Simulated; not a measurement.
Start of a relaxation of fluorite-type CoSi2 (1 1 1) on silicon (1 1 1) (film strained to the substrate, faces as cut), prepared with a machine-learned potential:

```xyz
19
Lattice="3.8679 0.0000 -0.1387 1.9339 3.3497 -0.0217 0.7091 -0.1987 25.4836" Properties=species:S:1:pos:R:3 pbc="T T T"
Si     1.6769     2.8038     1.8955
Si     3.5887     1.6956     1.0557
Si     1.7840     0.5726     5.0097
Si     1.7519     2.8134     4.2577
Si     3.8520     1.6558     8.1088
Si     1.8880     0.5483     7.3735
Si     5.8968     2.7211    11.2067
Si     3.9393     1.6166    10.4726
Si     2.0950     0.4272    14.4322
Si     4.0079    -0.6806    13.5887
Co     3.9116     1.3436    17.4699
Co     2.1344     2.4555    20.5475
Co     4.2028     3.5088    23.4918
Si     3.8985     3.6008    16.8179
Si     2.0182     2.4613    18.2546
Si     4.0296     1.3359    19.7134
Si     4.1125     3.5499    21.2390
Si     6.1146     2.3932    22.6917
Si     4.2291     1.2726    24.1357
```

Method: PBE (plane waves to 420 eV, PAW). Scalar-relativistic, without spin–orbit coupling; the runs are not spin-polarised. Its k-point mesh 9×9×1, Fermi–Dirac width 0.05 eV.

Held fixed: cell quantities a, b, gamma; free forces relaxed under 0.04 eV/Å.

Task: What does it relax into, and how much energy is released?

Result: The energy falls by 0.198 eV, and the end has space group P1.

```xyz
19
Lattice="3.8684 -0.0002 -0.1234 1.9338 3.3497 -0.0253 0.8011 -0.2813 25.2237" Properties=species:S:1:pos:R:3 pbc="T T T"
Si     1.6749     2.7122     1.8016
Si     3.5836     1.6046     0.9436
Si     1.7803     0.4351     4.9342
Si     1.7544     2.6769     4.1684
Si     3.8179     1.5187     8.0395
Si     1.8583     0.4111     7.3020
Si     5.8517     2.5954    11.1476
Si     3.8923     1.4880    10.4077
Si     2.0938     0.3288    14.3981
Si     4.0026    -0.7790    13.5402
Co     4.0950     1.3874    17.3135
Co     2.2578     2.4768    20.3319
Co     4.2832     3.5525    23.2273
Si     4.0765     3.6274    16.7495
Si     2.1803     2.4970    18.0034
Si     4.1689     1.3670    19.5739
Si     4.2140     3.5843    20.9670
Si     6.1975     2.4426    22.5376
Si     4.3027     1.3137    23.7912
```
